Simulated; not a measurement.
Starting geometry of a relaxation of a model of amorphous In₂₄O₃₈Ti, as a machine-learned potential (CHGNet) left it. It is a model cell: composition and starting density were chosen by hand, and all elements were melted together.

```xyz
63
Lattice="9.6175 0.0000 0.0000 0.0000 9.6175 0.0000 0.0000 0.0000 9.6175" Properties=species:S:1:pos:R:3 pbc="T T T"
In     7.6268     6.0219     7.1410
In     6.5693     5.8064     3.6488
In     0.0873     8.9740     7.1559
In     4.0867     3.6567     4.0767
In     1.6602     8.7525     4.4655
In     3.4849     0.2350     8.1715
In     8.0560     2.7550     8.3520
In     2.8403     6.0235     2.2427
In     2.0568     6.5121     8.0783
In     8.1579     3.8446     1.6313
In     1.6289     2.5107     6.5113
In     0.8332     0.4404     0.4629
In     7.1176     9.3957     0.3847
In     2.0304     3.6802     0.0288
In     9.0109     6.6380     0.4943
In     5.1205     2.6063     1.1883
In     4.4923     4.1077     7.3160
In     4.3929     7.2574     5.7504
In     0.8407     5.6429     4.9095
In     4.2816     9.2777     2.1039
In     5.3803     5.9641     0.1562
In     1.3163     2.3451     2.9372
In     8.1117     9.3584     3.7593
In     5.0937     0.8169     5.1018
O      1.8265     3.6499     4.6479
O      0.4073     0.5574     3.5160
O      2.4631     0.7270     1.7612
O      3.8380     8.8447     4.1804
O      9.0949     2.5535     6.5383
O      5.9798     4.6244     1.7584
O      0.4036     2.6316     1.0089
O      1.5515     5.7899     0.4359
O      2.1132     1.7921     8.5891
O      1.3523     6.9172     3.3425
O      8.5065     4.6475     9.2863
O      4.0136     2.5186     5.9876
O      4.2474     5.7719     3.9952
O      6.9692     7.2069     9.1209
O      1.8417     8.6052     8.7065
O      4.1517     7.2777     1.2429
O      8.6359     0.5635     8.5523
O      9.1944     8.2405     5.2414
O      2.8783     3.8126     2.1439
O      8.3383     5.8389     2.4376
O      6.2789     3.8656     4.5199
O      4.9714     0.5285     0.1731
O      2.1912     4.3506     7.5353
O      1.7791     0.4063     6.2364
O      4.2764     3.9195     9.3966
O      9.4390     6.9386     7.8892
O      4.8247     9.1622     6.7742
O      6.6112     4.0583     7.3443
O      2.2146     6.9954     5.9853
O      7.1449     1.2433     5.0275
O      6.4655     6.9051     5.4806
O      4.7047     1.8151     3.1388
O      8.6086     5.0091     5.4806
O      7.1466     2.1575     0.6214
O      9.0072     8.6631     1.2140
O      4.3304     6.2352     7.7851
O      6.4928     9.0813     2.4348
O      8.7984     3.0418     3.5056
Ti     7.8872     3.1087     5.0635
```

The numbers are results of PBE, scalar-relativistic without spin-orbit coupling (plane waves to 420 eV, PAW), not measurements. Sampling: the zone centre alone; Fermi-Dirac width 0.02 eV; no spin polarisation. The cell may change its volume, not its shape.

Neighbours within In-In 3.12 Å, In-O 2.76 Å, In-Ti 3.12 Å, O-O 1.58 Å, O-Ti 2.49 Å, Ti-Ti 3.12 Å count as bonded. Two cations that share two anions don't count as bonded, nor two that share one unless they lie closer than In-In 3.04 Å, In-Ti 3.04 Å, Ti-Ti 3.04 Å.

Task: What does the relaxation do?

Result: The energy falls by 5 meV/atom in 14 steps, and the largest force component goes from 0.26 to 0.021 eV/Å. Self-consistency was reached. The volume changes by -1.4 %, to 877.0 Å³ (the energy change holds a step of up to some meV/atom where a fresh plane-wave basis is taken at the new cell). Stress components of up to 1.8 GPa stay. Mean coordination at one set of cut-offs (metal atoms count anions alone where O, N, F or Cl are present): In 5.50 to 5.62, O 3.61 to 3.68, Ti 5.00 to 5.00.

Task: Which 12 atoms move most, and how (Å, apart from the cell's own change and a common shift)?

Result: 
```tsv
atom	dx	dy	dz
In19	-0.56	0.51	-0.38
O52	-0.07	0.30	0.48
O27	-0.10	-0.30	0.27
O35	0.32	-0.07	0.14
O26	-0.08	0.14	0.27
O34	0.08	0.20	-0.22
In5	0.13	0.15	-0.18
O45	-0.06	-0.08	0.25
O44	0.12	0.05	0.19
O53	-0.11	0.07	-0.13
O42	-0.08	-0.12	-0.12
O25	0.06	-0.17	-0.01
```
